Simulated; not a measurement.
# 4H silicon carbide: the defect Si vacancy + B on the C site (V_Si+B_C)

Calculation: PBE, PAW (plane waves to 420 eV). The supercell holds 96 host sites (3×2×1 repeats of a cell of 16 atoms), with a 2×2×2 shifted k-point sampling for the final energies. Sites at the start: the Si(k) site; C(k) 1.90 Å away, along c. Charged cells carry a point-charge image correction with potential alignment at far atoms. Dielectric constants: PBE linear response of the host. Host gap at this level: 2.23 eV. A cell of this size leaves errors of a few tenths of an eV. The semilocal functional narrows the gap, so deep levels can fall outside it. Spin–orbit coupling is left out. Each state is the lowest found from its start.

Formation energies E_f are given with the Fermi level at the valence-band maximum. Chemical conditions: C-rich (Δμ(C) = 0.00 eV, Δμ(Si) = -0.41 eV, Δμ(B) = -0.13 eV, bounded by B4C (Cm); only phases computed here count, gases as isolated molecules at 0 K); Si-rich (Δμ(C) = -0.41 eV, Δμ(Si) = 0.00 eV, Δμ(B) = -0.023 eV, bounded by B4C (Cm); only phases computed here count, gases as isolated molecules at 0 K). Reference phases: B: alpha boron, C: graphite, Si: silicon.

The name describes the start; the neighbours show where the atoms ended.

Charges with a result: 0, −1, −2. Others weren't obtained, and one of them could lie lower, also by skipping a charge.

```tsv
charge	moment (μB)	largest move off a lattice site (Å)	neighbours of the last B atom of the defect at the end (Å)	image correction with alignment (eV)	E_f, C-rich (eV)	E_f, Si-rich (eV)	above the lowest spin state (eV)
0	1.0	0.19	Si 1.94, Si 1.95, Si 1.95	0.00	7.97	7.87	0.00
0	1.0	0.19	Si 1.94, Si 1.95, Si 1.95	0.00	7.97	7.87	0.00
−1	2.0	0.15	Si 1.94, Si 1.94, Si 1.94	0.40	8.56	8.46	0.00
−1	not spin-polarised	0.19	Si 1.94, Si 1.94, Si 1.95	0.40	8.77	8.67	0.21
−2	1.0	0.17	Si 1.94, Si 1.94, Si 1.95	1.13	10.14	10.04	0.00
−2	1.0	0.17	Si 1.94, Si 1.94, Si 1.95	1.13	10.14	10.04	0.00
```

Starting moments that weren't kept: charge 0 began with 3 μB and ended with 1.0; charge −2 began with 3 μB and ended with 1.0.

Transition levels above the valence-band maximum: ε(0/−1) = 0.59 eV; ε(−1/−2) = 1.58 eV. On the lower envelope of the bound states, inside the gap: (0/−1) at 0.59 eV; (−1/−2) at 1.58 eV.

Flagged in the runs: a host whose relaxation on this sampling wasn't shown to rest, a strain field that reaches the edge of the cell.

All states together cost about 2.3 core-hours (a rough figure).
